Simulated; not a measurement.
# BeTe: energy against strain

BeTe (zinc blende, F-43m, 22.707 Å³/atom at rest) under an equal strain ε in the (001) plane with the normal axis free, as in a coherent film. PBE in a plane-wave DFT program (PAW, default set), 420 eV, 10×10×10 Γ-centred mesh, Fermi-Dirac smearing 0.05 eV; ions are relaxed within the symmetry of each cell.

Here s stands for strain and y for E less E0.

| strain (%) | E less E0 (meV/atom) |
|---|---|
| -3.00 | ? |
| -1.50 | 3.51 |
| -1.00 | 1.54 |
| -0.50 | 0.38 |
| 0.00 | 0.00 |
| 0.50 | 0.36 |
| 1.00 | 1.45 |
| 1.50 | 3.23 |

Taking a parabola for y over the 7 complete rows: Least squares gives y = -0.003 - 0.0743·s + 1.4990·s². Residuals (row less fit): 0.029, -0.030, -0.029, 0.003, 0.025, 0.028, -0.028; standard error 0.035 (degrees of freedom: 4). Twice the quadratic coefficient over the volume, 2 × 1.4990 meV × 10⁴ × 0.1602 / 22.707 Å³, is twice the biaxial elastic modulus of this plane = 212 ± 2 GPa.

Problem. Predict the withheld y at s = -3.00 from the fit, and compare with the calculation.

Solution. y = -0.003 - 0.0743 × (-3.0) + 1.4990 × (-3.0)² = 13.711 meV/atom. The calculation gives 14.49 meV/atom, 0.779 meV/atom above the prediction (5.4 % of the range of y in the table). The row lies outside the fitted rows, so this is an extrapolation. From the scatter of the fitted rows alone, a prediction at this place has a standard error of 0.133 meV/atom, so the miss is 5.9 times that.

One order more, fitted to all 13 runs of the series, follows each within 0.01, so the miss is the next term of a smooth law. Rows are the converged runs of the series near zero and its far end; series whose fitted rows scatter by over a few per cent of the range, as at a crossing or softening among them, aren't shown in this form. Most that stay on the fit to the last digits aren't either.
